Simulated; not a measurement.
# A computed series for Cd: response to strain

Base system: Cd in the hcp (Mg type) structure (space group P6_3/mmc, No. 194; a = 3.0294 Å, c = 5.7589 Å; relaxed with 0.1 eV smearing). Axes: x lies along a and z along c of the hexagonal cell.

Strains are applied to the cell and any free atomic positions relax; under biaxial strain the out-of-plane vector relaxes too.

Computed with PBE, spin-orbit coupling left out.

Notes on the quantities. in-plane stress: mean in-plane stress (compression positive).

```json
[
 {"case": "base", "in-plane stress": "–", "shortest interatomic distance": "3.029 Å"},
 {"case": "biaxial strain −3.00 %, plane normal [001], relaxed out of plane", "in-plane stress": "+3.1 GPa", "shortest interatomic distance": "2.939 Å"},
 {"case": "biaxial strain −2.50 %, plane normal [001], relaxed out of plane", "in-plane stress": "+2.5 GPa", "shortest interatomic distance": "2.954 Å"},
 {"case": "biaxial strain −2.00 %, plane normal [001], relaxed out of plane", "in-plane stress": "+1.9 GPa", "shortest interatomic distance": "2.969 Å"},
 {"case": "biaxial strain −1.50 %, plane normal [001], relaxed out of plane", "in-plane stress": "___", "shortest interatomic distance": "___"},
 {"case": "biaxial strain −1.00 %, plane normal [001], relaxed out of plane", "in-plane stress": "+0.9 GPa", "shortest interatomic distance": "2.999 Å"},
 {"case": "biaxial strain −0.50 %, plane normal [001], relaxed out of plane", "in-plane stress": "+0.4 GPa", "shortest interatomic distance": "3.014 Å"},
 {"case": "biaxial strain +0.50 %, plane normal [001], relaxed out of plane", "in-plane stress": "-0.3 GPa", "shortest interatomic distance": "3.045 Å"},
 {"case": "biaxial strain +1.00 %, plane normal [001], relaxed out of plane", "in-plane stress": "-0.6 GPa", "shortest interatomic distance": "3.060 Å"},
 {"case": "biaxial strain +1.50 %, plane normal [001], relaxed out of plane", "in-plane stress": "-0.8 GPa", "shortest interatomic distance": "3.075 Å"}
]
```

### Question
Complete the table.

### Answer

- biaxial strain −1.50 %, plane normal [001], relaxed out of plane, in-plane stress: +1.4 GPa
- biaxial strain −1.50 %, plane normal [001], relaxed out of plane, shortest interatomic distance: 2.984 Å

Stability against distortions was not tested.
